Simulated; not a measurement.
**PBE-D3(BJ) against r2SCAN+rVV10: PbI2, isotropic strain +4.78 %**

The parent structure is PbI2 in the CdI2 type structure (space group P-3m1, No. 164; a = 4.5590 Å, c = 6.9727 Å).

(Cell as relaxed with PBE-D3(BJ).)

Levels (PAW): PBE-D3(BJ) (420 eV, no spin-orbit coupling); r2SCAN+rVV10 (500 eV, scalar-relativistic without spin-orbit coupling).

Each level relaxes its own structure.

| base | PBE-D3(BJ) | r2SCAN+rVV10 |
|---|---|---|
| volume per atom | 41.84 Å³ | 42.34 Å³ |
| lattice parameter a | 4.559 Å | 4.560 Å |
| band gap | 2.18 eV | 2.58 eV |

Perturbation: the cell is scaled by 1.0478 in all directions; the atoms relax in the strained cell.

```csv
quantity,PBE-D3(BJ),r2SCAN+rVV10
band gap,2.23 eV,(withheld)
energy relative to the base (free energy F),+28 meV/atom,(withheld)
electron mass,"2.0 mₑ along k, 0.27 mₑ across (at A)",(withheld)
shift of the gap caused by the change,+0.05 eV,(withheld)
smallest direct gap,2.39 eV,(withheld)
```

Question: Given the PBE-D3(BJ) results, estimate those of r2SCAN+rVV10.

Answer: 
- band gap, r2SCAN+rVV10: 2.57 eV
- energy relative to the base (free energy F), r2SCAN+rVV10: +29 meV/atom
- electron mass, r2SCAN+rVV10: 2.5 mₑ along k, 0.28 mₑ across (at A)
- shift of the gap caused by the change, r2SCAN+rVV10: -0.01 eV
- smallest direct gap, r2SCAN+rVV10: 2.77 eV

PBE-D3(BJ)'s band gap lies 0.34 eV below r2SCAN+rVV10's; PBE-D3(BJ)'s energy relative to the base lies 1.2 meV/atom below r2SCAN+rVV10's; PBE-D3(BJ)'s shift of the gap caused by the change lies 0.06 eV above r2SCAN+rVV10's; PBE-D3(BJ)'s smallest direct gap lies 0.38 eV below r2SCAN+rVV10's. Neither level is exact; r2SCAN+rVV10 is the comparison here, not a measurement.

With I and Pb present, leaving out spin-orbit coupling can change the band edges. Effective masses come from finite differences of ±0.01 Å⁻¹. Along k means along the line from Γ to the band edge. No phonon test of stability was made.
